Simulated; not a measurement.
The parent structure is La₂O₃ (space group P-3m1, No. 164; a = 3.906 Å, c = 6.040 Å).

Levels (PAW): PBEsol (420 eV, scalar-relativistic without spin-orbit coupling); HSE06 (420 eV, no spin-orbit coupling).

Its gap is 3.77 eV with PBEsol and 5.30 eV with HSE06.

One thing is altered: every O is replaced by Te; the structure is relaxed again.

With PBEsol the gap becomes 0.99 eV.

Question: If the HSE06 correction stayed the same, what would the HSE06 gap be, and what does the HSE06 run give?

Answer: A rigid correction of +1.53 eV gives 2.52 eV. The HSE06 run gives 1.52 eV, so the correction itself changes by -1.00 eV.

Single points use the geometry relaxed with PBEsol. The hybrid gap comes from the SCF mesh plus the semilocal run's edge points and a few special points and is an upper bound. Spin-orbit coupling, missing from the scalar runs, can matter with Te. No phonon test of stability was made. As relaxed here, La2Te3 is a hypothetical phase, not in the database extracts checked.
